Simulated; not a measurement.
A structure of CdAs2Ge (chalcopyrite start, 32-atom cell) (held in this type by symmetry, stable or not) off equilibrium:

```yaml
crystal:
  lattice:
    - [12.10000, 0.00000, 0.00000]
    - [0.00000, 6.05000, 0.00000]
    - [0.00000, 0.00000, 11.47000]
  atoms:
    - { symbol: Cd, position: [0.00000, 0.00000, 0.00000] }
    - { symbol: Cd, position: [0.50000, 0.00000, 0.00000] }
    - { symbol: Cd, position: [0.25000, 0.50000, 0.50000] }
    - { symbol: Cd, position: [0.75000, 0.50000, 0.50000] }
    - { symbol: Cd, position: [0.00000, 0.50000, 0.25000] }
    - { symbol: Cd, position: [0.50000, 0.50000, 0.25000] }
    - { symbol: Cd, position: [0.25000, 0.00000, 0.75000] }
    - { symbol: Cd, position: [0.75000, 0.00000, 0.75000] }
    - { symbol: Ge, position: [0.00000, 0.00000, 0.50000] }
    - { symbol: Ge, position: [0.50000, 0.00000, 0.50000] }
    - { symbol: Ge, position: [0.25000, 0.50000, 0.00000] }
    - { symbol: Ge, position: [0.75000, 0.50000, 0.00000] }
    - { symbol: Ge, position: [0.25000, 0.00000, 0.25000] }
    - { symbol: Ge, position: [0.75000, 0.00000, 0.25000] }
    - { symbol: Ge, position: [0.50000, 0.50000, 0.75000] }
    - { symbol: Ge, position: [0.00000, 0.50000, 0.75000] }
    - { symbol: As, position: [0.13000, 0.25000, 0.62500] }
    - { symbol: As, position: [0.63000, 0.25000, 0.62500] }
    - { symbol: As, position: [0.38000, 0.75000, 0.12500] }
    - { symbol: As, position: [0.88000, 0.75000, 0.12500] }
    - { symbol: As, position: [0.37500, 0.24000, 0.87500] }
    - { symbol: As, position: [0.87500, 0.24000, 0.87500] }
    - { symbol: As, position: [0.62500, 0.74000, 0.37500] }
    - { symbol: As, position: [0.12500, 0.74000, 0.37500] }
    - { symbol: As, position: [0.12000, 0.25000, 0.12500] }
    - { symbol: As, position: [0.62000, 0.25000, 0.12500] }
    - { symbol: As, position: [0.37000, 0.75000, 0.62500] }
    - { symbol: As, position: [0.87000, 0.75000, 0.62500] }
    - { symbol: As, position: [0.87500, 0.26000, 0.37500] }
    - { symbol: As, position: [0.37500, 0.26000, 0.37500] }
    - { symbol: As, position: [0.12500, 0.76000, 0.87500] }
    - { symbol: As, position: [0.62500, 0.76000, 0.87500] }
```

Computed with PBE (plane waves to 420 eV, PAW). Scalar-relativistic, without spin–orbit coupling. Its k-point mesh 2×4×2, Fermi–Dirac width 0.01 eV.

What forces act on the atoms (eV/Å, in the order given), and what is the pressure?


```tsv
atom	Fx	Fy	Fz
Cd1	0.000	0.000	0.000
Cd2	0.000	0.000	0.000
Cd3	0.000	0.000	0.000
Cd4	0.000	0.000	0.000
Cd5	0.000	0.000	0.000
Cd6	0.000	0.000	0.000
Cd7	0.000	0.000	0.000
Cd8	0.000	0.000	0.000
Ge9	0.000	0.000	0.000
Ge10	0.000	0.000	0.000
Ge11	0.000	0.000	0.000
Ge12	0.000	0.000	0.000
Ge13	0.000	0.000	0.000
Ge14	0.000	0.000	0.000
Ge15	0.000	0.000	0.000
Ge16	0.000	0.000	0.000
As17	-1.898	0.000	0.000
As18	-1.898	0.000	0.000
As19	-1.898	0.000	0.000
As20	-1.898	0.000	0.000
As21	0.000	1.898	0.000
As22	0.000	1.898	0.000
As23	0.000	1.898	0.000
As24	0.000	1.898	0.000
As25	1.898	0.000	0.000
As26	1.898	0.000	0.000
As27	1.898	0.000	0.000
As28	1.898	0.000	0.000
As29	0.000	-1.898	0.000
As30	0.000	-1.898	0.000
As31	0.000	-1.898	0.000
As32	0.000	-1.898	0.000
```

Pressure: 0.90 GPa.
